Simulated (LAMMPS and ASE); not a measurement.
Interatomic potentials scored against PBE on 5 thermal frames of MoSi2 (c11b), 54 atoms, from DFT MD at 300 K and 10 GPa (started from the crystal; by its diffusion the run was solid).

Reference: DFT, PBE, plane waves, the unnamed code's default PAW set, run with the unnamed code on a 2x2x2 k-mesh shifted by half a step, whose remaining sampling error enters the misses (most for metals); rms force 0.63 eV/Å, static pressure 9.6 GPa, which carries the basis error of a finite cutoff. Potentials ran in LAMMPS and ASE. The MPtrj networks were trained on PBE and PBE+U, and their training set holds relaxations of crystals, many of these compositions among them. Potentials trained on another functional, or fitted to measurement, also carry the gap between that and the reference.

- CHGNet 0.3.0: CHGNet 0.3.0, trained on MPtrj (PBE and PBE+U)
- CHGNet r2SCAN: CHGNet transfer-learned on r2SCAN data
- SevenNet-0: SevenNet-0, trained on MPtrj
- SevenNet-l3i5: SevenNet-l3i5, trained on MPtrj

| potential | force RMSE (eV/Å) | RMSE over rms force | force correlation | relative energy RMSE (meV/atom) | static pressure miss (GPa) |
|---|---|---|---|---|---|
| SevenNet-l3i5 | 0.20 | 0.31 | 0.95 | 1.1 | +0.4 |
| SevenNet-0 | 0.27 | 0.42 | 0.94 | 1.2 | +0.7 |
| CHGNet 0.3.0 | 0.40 | 0.64 | 0.88 | 2.0 | +1.0 |
| CHGNet r2SCAN | 0.49 | 0.78 | 0.77 | 2.4 | -3.3 |
